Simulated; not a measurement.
**SiS2 with two functionals, pressure −2 GPa**

The parent structure is SiS₂ (space group I-42d, No. 122; a = 5.652 Å, c = 8.719 Å).

(Cell as relaxed with PBE.)

Levels (PAW, earlier PAW set): PBE (420 eV, scalar-relativistic without spin-orbit coupling); r2SCAN (500 eV, scalar-relativistic without spin-orbit coupling).

Each level relaxes its own structure.

```json
[
 {"base": "volume per atom", "PBE": "23.21 Å³", "r2SCAN": "22.37 Å³"},
 {"base": "lattice parameter a", "PBE": "5.652 Å", "r2SCAN": "5.556 Å"},
 {"base": "band gap", "PBE": "3.27 eV", "r2SCAN": "3.54 eV"}
]
```

The change: a negative pressure, −2 GPa.

```json
[
 {"quantity": "volume per atom", "PBE": "25.78 Å³", "r2SCAN": "…"},
 {"quantity": "band gap", "PBE": "3.28 eV", "r2SCAN": "…"},
 {"quantity": "gap character", "PBE": "indirect, M–S (67 % along) → S", "r2SCAN": "…"},
 {"quantity": "shift of the gap caused by the change", "PBE": "+0.01 eV", "r2SCAN": "…"}
]
```

Problem. Given the PBE results, estimate those of r2SCAN.

Solution. 
- volume per atom, r2SCAN: 24.33 Å³
- band gap, r2SCAN: 3.77 eV
- gap character, r2SCAN: direct at k = (3/8, -3/8, 3/8) in the run's primitive reciprocal basis
- shift of the gap caused by the change, r2SCAN: +0.23 eV

PBE's volume per atom lies 1.45 Å³ above r2SCAN's (6.0 %); PBE's band gap lies 0.49 eV below r2SCAN's; they disagree on the gap character; PBE's shift of the gap caused by the change lies 0.22 eV below r2SCAN's. Neither level is exact; r2SCAN is the comparison here, not a measurement.

Load acts through the strain it causes; cell and atoms are relaxed under it. Stability against distortions was not tested.
